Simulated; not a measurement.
Results of RPBE (PAW) for 1T (CdI2-type) PtTe2.

Numerical settings: plane-wave cutoff 520 eV, 18×18×12 k mesh (along the axes of the cell as run), Fermi–Dirac smearing 0.05 eV, scalar-relativistic PAW data made under PBE.

Computed at the level's own relaxed cell.

Question: What does this level give for the volume per atom, lattice constant a and c axis length?

Answer: 
- volume per atom = 41.32 Å³/atom
- lattice constant a = 4.057 Å
- c axis length = 8.696 Å

Measured, for comparison: lattice constant a 4.026 Å, lattice parameter c 5.221 Å (temperature not stated, not corrected to a static lattice; as tabulated in Pelayo et al. (2023), arXiv:2312.15371). Computed (rounded) less measured: lattice constant a +0.8 %, lattice parameter c +66.6 %.

Note: RPBE has no dispersion term and leaves the layers almost unbound. The energy minimum along the layer spacing is very shallow, so c and the volume are only loosely determined, while a is set by the bonds within the layer.

Spin–orbit coupling is not included.

The computed numbers hold no vibrational or temperature effects.

It cost around 80 core-minutes (rough) of CPU time.
